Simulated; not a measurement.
# Step by step: reaction energy

This concerns the reaction energy. Reaction: B (R-3m) + As (R-3m) + 6 Si (diamond) → Si6BAs (I-42m). A negative value means that the right-hand side lies lower.

Si6BAs (I-42m), 64 atoms in the cell, the relaxed perfect crystal repeated, atoms not moved again; this is a structure built by hand that this text hasn't matched to a measured one. Conventional cell: a = 5.2384 Å, b = 5.2384 Å, c = 10.4618 Å, α = 90.00°, β = 90.00°, γ = 90.00°.

Setting: static, neutral cells (PAW) whose structures rest at the PBE+D3(BJ) level. The program runs with its PAW set soft_1. Other levels take these structures. The lattices are those relaxed with PBE+D3(BJ), so at other levels the solids can be strained. A dispersion term (D3(BJ), or D4 for r2SCAN) was computed beside these levels and is taken off wherever the name lacks it.

Total energies of the cells in eV, at zero smearing width. They compare only within one column; the weights balance every element.

```json
[
 {"cell": "Si6BAs (I-42m)", "atoms": "64", "weight": "+3/2", "PBE": "-70614.78828"},
 {"cell": "B (R-3m)", "atoms": "12", "weight": "−1", "PBE": "-1870.96419"},
 {"cell": "As (R-3m)", "atoms": "2", "weight": "−6", "PBE": "-9712.25527"},
 {"cell": "Si (diamond)", "atoms": "2", "weight": "−36", "PBE": "-1271.61463"}
]
```

PBE: 3/2 × (-70614.78828) − (-1870.96419) − 6 × (-9712.25527) − 36 × (-1271.61463) = 0.440 eV; dividing by 12 gives 0.04 eV.

What follows from the PBE value: Per mole of the reaction as written, 0.037 eV × 96.485 = 3.6 kJ.
